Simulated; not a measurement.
A constructed model of the (0001) surface of hcp Co, ferromagnetic, (√3x√3)R30° layer of Sn, one a cell, in the fcc hollow (no Co of the second layer straight below) (bottom of the slab: a bare face, its two planes held)

All values below come from PBE (plane waves to 420 eV, PAW).

Model: 19-atom slab, 12.4 Å thick at the start, 10x10x1 mesh, Fermi-Dirac 0.1 eV, dipole correction, 6 atoms held, the rest relaxed; held to the start's symmetry, so lower structures may exist; spin-polarised, started ferromagnetic; orders that need a larger cell were not tried, no spin-orbit, no U. In PBE it is, or lies within 0.01 eV a 1x1 cell of, the lowest of the 2 structures of its composition computed so far; larger cells were not tried.

The work function of the top face comes out as 4.42 eV and the energy released by relaxation is 0.12 eV. The magnetic moment of the cell is 28.95 μB and the cost is very roughly 29 core-minutes.
